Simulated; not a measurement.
Given:

```yaml
crystal:
  lattice:
    - [3.78694, -3.78694, -3.78694]
    - [-3.78694, 3.78694, -3.78694]
    - [3.78694, 3.78694, 3.78694]
  atoms:
    - { symbol: La, position: [0.50414, 0.50062, 0.99778] }
    - { symbol: La, position: [0.99782, 0.99429, 0.99779] }
    - { symbol: La, position: [0.99781, 0.50062, 0.50412] }
    - { symbol: La, position: [0.50413, 0.00694, 0.50410] }
    - { symbol: Al, position: [0.51142, 0.50062, 0.51140] }
    - { symbol: Al, position: [0.00097, 0.00062, 0.50095] }
    - { symbol: Al, position: [0.99052, 0.50061, 0.99050] }
    - { symbol: Al, position: [0.50098, 0.00062, 0.00095] }
    - { symbol: F, position: [0.25098, 0.50063, 0.25095] }
    - { symbol: O, position: [0.75097, 0.00061, 0.25095] }
    - { symbol: O, position: [0.75097, 0.50061, 0.75095] }
    - { symbol: O, position: [0.25098, 0.00062, 0.75095] }
    - { symbol: O, position: [0.74231, 0.74751, 0.49539] }
    - { symbol: O, position: [0.24852, 0.25372, 0.49538] }
    - { symbol: O, position: [0.25342, 0.74752, 0.00651] }
    - { symbol: O, position: [0.75965, 0.25373, 0.00652] }
    - { symbol: O, position: [0.49542, 0.25373, 0.24850] }
    - { symbol: O, position: [0.00654, 0.74752, 0.25340] }
    - { symbol: O, position: [0.00654, 0.25373, 0.75962] }
    - { symbol: O, position: [0.49542, 0.74751, 0.74229] }
```

Spin-polarised, with starting moments of sign La0 La0 La0 La0 Al+ Al0 Al+ Al0 F+ O0 O0 O0 O0 O0 O0 O0 O0 O0 O0 O0.

Calculations: plane-wave PAW DFT at the r2SCAN level (unnamed code 500 eV), spin-orbit coupling left out. k-mesh 5×5×5 (Γ-centred); smearing 0.01 eV (Fermi–Dirac).

Predict the pressure.

2.4 GPa.

Predict the gap of the supercell.

Zero.

Estimate the total moment of the cell.

0.4 μB.

The magnetic state is the one reached from the starting moments; the real material's order can differ, and small cells can't hold many antiferromagnetic ones. The cell is small, so the values are those of an ordered compound at a high defect concentration; dilute-limit values will differ. The mesh was chosen for an insulator and is coarse for the gapless case. Starting moments died away, wholly or in part, for F on a O site; another magnetic solution may exist. The cell was made from LaAlO₃ in the cubic perovskite structure (space group Pm-3m, No. 221) by this change: F on a O site. Many cubic perovskites are stable only at high temperature; tilts and polar distortions were not tested. The defect cell is spin-polarised and ends with 0.4 μB, a fractional moment that hangs on the mesh and smearing.
